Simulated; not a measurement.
The starting structures come from a database of crystals and need not be the phases stable at ambient conditions.

 Where the default PAW files enter, the runs use the earlier of the program's two default sets.

Input:

```yaml
crystal:
  lattice:
    - [4.57074, 0.00000, 0.00000]
    - [0.00000, 4.57074, 0.00000]
    - [2.28537, 2.28537, 3.23200]
  atoms:
    - { symbol: Mg, position: [0.00000, 0.00000, 0.00000] }
    - { symbol: Te, position: [0.25000, 0.75000, 0.50000] }
```

Space group of this cell: F-43m, zinc blende. The cell is taken as given.

The numbers are results of PBEsol (plane waves, PAW), not measurements.

The current runs along the normal of the first two printed vectors; no spin-orbit coupling. Scaled by the factor s: all lengths (ions clamped). Meshes 10×10×10 and 8×8 across the current in all rows.

| s | mean pressure (GPa) | band gap (eV) |
|---|---|---|
| 0.98 | 2.0 | 2.56 |
| 1.00 | -0.4 | 2.30 |
| 1.02 | -2.2 | ? |

Task: Take the slope of the band gap against ln s from the two given rows, extrapolate to s = 1.02, and say what the run there gives.

Result: Slope = (2.56 − 2.30) / ln 0.98 = -12.9 eV. The line gives 2.30 + (-12.9) × ln 1.02 = 2.05 eV. The run gives 2.05 eV, as the line does.
